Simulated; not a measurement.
Functionals compared on NH3 on the 1x1 (111) surface of fcc Cu, one in a 2x2 cell, started at the site 'bridge Cu-Cu (span 2.6 Å)', in the program (plane waves, PAW). The structure was relaxed with PBE; the other rows are single points on it, each with its references at the same level. Cutoff 420 eV (500 eV for r2SCAN).

Set-up: 20 atoms, 6.2 Å thick at the start under the adsorbate (thin: gaps and levels are the slab's own); mesh 6x6x1; 0.1 eV smearing; dipole correction on; 8 atoms held, the rest relaxed; no symmetry held; no spin, no spin-orbit, no U, no dispersion correction. In the relaxation it left the bridge: at the end it sits atop a single Cu atom (N-Cu 2.16 Å), and all rows are for this atop structure. In PBE it is, or lies within 0.03 eV of, the lowest of the starts that converged. These notes are the PBE run's. Adsorption energies are against NH3(g). A negative adsorption energy means that the adsorbate is more stable on the surface than in its reference.

```tsv
functional	adsorption energy (eV)	work function of the top face (eV)	change of the work function (eV)	rough cost of the single point
PBE	-0.26	2.38	-2.39	–
RPBE	-0.02	2.29	-2.31	very roughly 2.7 core-minutes
r2SCAN	…	…	…	about 6 core-minutes (a rough figure)
```

Fill in the missing entries.


- r2SCAN, adsorption energy (eV): -0.41
- r2SCAN, work function of the top face (eV): 2.22
- r2SCAN, change of the work function (eV): -2.58

The program is a quantum-chemistry and plane-wave code.
